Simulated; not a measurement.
Starting structure for the (0001) surface of wurtzite GaN (2x2 with 3 H on 4 top atoms; a constructed slab, bottom: 3 H on 4 bottom sites).

```yaml
crystal:
  lattice:
    - [6.43695, 0.00000, 0.00000]
    - [-3.21848, 5.57456, 0.00000]
    - [0.00000, 0.00000, 33.00000]
  atoms:
    - { symbol: N, position: [0.33333, 0.16667, 0.32360] }
    - { symbol: N, position: [0.83333, 0.16667, 0.32360] }
    - { symbol: N, position: [0.33333, 0.66667, 0.32360] }
    - { symbol: N, position: [0.83333, 0.66667, 0.32360] }
    - { symbol: Ga, position: [0.16667, 0.33333, 0.34318] }
    - { symbol: Ga, position: [0.66667, 0.33333, 0.34318] }
    - { symbol: Ga, position: [0.16667, 0.83333, 0.34318] }
    - { symbol: Ga, position: [0.66667, 0.83333, 0.34318] }
    - { symbol: N, position: [0.16667, 0.33333, 0.40304] }
    - { symbol: N, position: [0.66667, 0.33333, 0.40304] }
    - { symbol: N, position: [0.16667, 0.83333, 0.40304] }
    - { symbol: N, position: [0.66667, 0.83333, 0.40304] }
    - { symbol: Ga, position: [0.33333, 0.16667, 0.42262] }
    - { symbol: Ga, position: [0.83333, 0.16667, 0.42262] }
    - { symbol: Ga, position: [0.33333, 0.66667, 0.42262] }
    - { symbol: Ga, position: [0.83333, 0.66667, 0.42262] }
    - { symbol: N, position: [0.33333, 0.16667, 0.48248] }
    - { symbol: N, position: [0.83333, 0.16667, 0.48248] }
    - { symbol: N, position: [0.33333, 0.66667, 0.48248] }
    - { symbol: N, position: [0.83333, 0.66667, 0.48248] }
    - { symbol: Ga, position: [0.16667, 0.33333, 0.50207] }
    - { symbol: Ga, position: [0.66667, 0.33333, 0.50207] }
    - { symbol: Ga, position: [0.16667, 0.83333, 0.50207] }
    - { symbol: Ga, position: [0.66667, 0.83333, 0.50207] }
    - { symbol: N, position: [0.16667, 0.33333, 0.56192] }
    - { symbol: N, position: [0.66667, 0.33333, 0.56192] }
    - { symbol: N, position: [0.16667, 0.83333, 0.56192] }
    - { symbol: N, position: [0.66667, 0.83333, 0.56192] }
    - { symbol: Ga, position: [0.33333, 0.16667, 0.58151] }
    - { symbol: Ga, position: [0.83333, 0.16667, 0.58151] }
    - { symbol: Ga, position: [0.33333, 0.66667, 0.58151] }
    - { symbol: Ga, position: [0.83333, 0.66667, 0.58151] }
    - { symbol: N, position: [0.33333, 0.16667, 0.64136] }
    - { symbol: N, position: [0.83333, 0.16667, 0.64136] }
    - { symbol: N, position: [0.33333, 0.66667, 0.64136] }
    - { symbol: N, position: [0.83333, 0.66667, 0.64136] }
    - { symbol: Ga, position: [0.16667, 0.33333, 0.66095] }
    - { symbol: Ga, position: [0.66667, 0.33333, 0.66095] }
    - { symbol: Ga, position: [0.16667, 0.83333, 0.66095] }
    - { symbol: Ga, position: [0.66667, 0.83333, 0.66095] }
    - { symbol: H, position: [0.33333, 0.16667, 0.29087] }
    - { symbol: H, position: [0.83333, 0.16667, 0.29087] }
    - { symbol: H, position: [0.33333, 0.66667, 0.29087] }
    - { symbol: H, position: [0.16667, 0.33333, 0.70913] }
    - { symbol: H, position: [0.66667, 0.33333, 0.70913] }
    - { symbol: H, position: [0.16667, 0.83333, 0.70913] }
```

All values below come from PBE (plane waves to 420 eV, PAW).

Model: 46-atom slab, H6Ga20N20, 13.8 Å thick at the start with caps and adatoms (thin: gaps and levels are the slab's own), 4x4x1 mesh, Fermi-Dirac 0.025 eV, dipole correction, 8 atoms held, the rest relaxed; held to the start's symmetry, so lower structures may exist; no spin, no spin-orbit, no U. Held atoms (counted from 1): 9, 10, 11, 12, 13, 14, 15, 16.

Which atoms move most when this structure relaxes, how far, and what energy is gained?

the energy falls by 1.12 eV. Moves over a fifth of the largest (Å, atoms counted from 1):

| atom | Δx | Δy | Δz |
|---|---|---|---|
| Ga40 | 0.00 | 0.00 | -0.37 |
| Ga37 | 0.02 | -0.01 | 0.12 |
| Ga38 | -0.02 | -0.01 | 0.12 |
| Ga39 | 0.00 | 0.03 | 0.12 |
| H41 | -0.01 | 0.01 | 0.11 |
| H42 | 0.01 | 0.01 | 0.11 |
| H43 | 0.00 | -0.01 | 0.11 |
| H44 | -0.01 | 0.00 | 0.09 |
| H45 | 0.01 | 0.00 | 0.09 |
| H46 | 0.00 | -0.01 | 0.09 |
| Ga6 | 0.00 | 0.08 | -0.01 |
| Ga7 | -0.07 | -0.04 | -0.01 |
| Ga8 | 0.07 | -0.04 | 0.00 |

Path of the relaxation:

```json
[
 {"step": "1", "E − E_final (eV)": "1.116"},
 {"step": "2", "E − E_final (eV)": "0.228"},
 {"step": "3", "E − E_final (eV)": "0.008"},
 {"step": "4", "E − E_final (eV)": "0.000"},
 {"step": "5", "E − E_final (eV)": "0.000"}
]
```
